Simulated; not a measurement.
## A computed series for ZnS: response to strain

Base system: ZnS in the wurtzite structure (space group P6_3mc, No. 186; a = 3.7383 Å, c = 6.1429 Å). Axes: x lies along a and z along c of the hexagonal cell.

Strains are applied to the cell and any free atomic positions relax; under biaxial strain the out-of-plane vector relaxes too.

The values are results of Kohn–Sham DFT with the LDA functional, run with PAW and 420 eV plane waves, scalar-relativistic without spin-orbit coupling, not measurements.

Candidates:
(a) biaxial strain −3.00 %, plane normal [001], relaxed out of plane
(b) biaxial strain −1.20 %, plane normal [001], relaxed out of plane
(c) biaxial strain −0.60 %, plane normal [001], relaxed out of plane

Problem. Order them by out-of-plane strain, lowest first.

Solution. (c) biaxial strain −0.60 %, plane normal [001], relaxed out of plane (+0.38 %), (b) biaxial strain −1.20 %, plane normal [001], relaxed out of plane (+0.76 %), (a) biaxial strain −3.00 %, plane normal [001], relaxed out of plane (+1.94 %)

Whether these cells are dynamically stable was not tested.
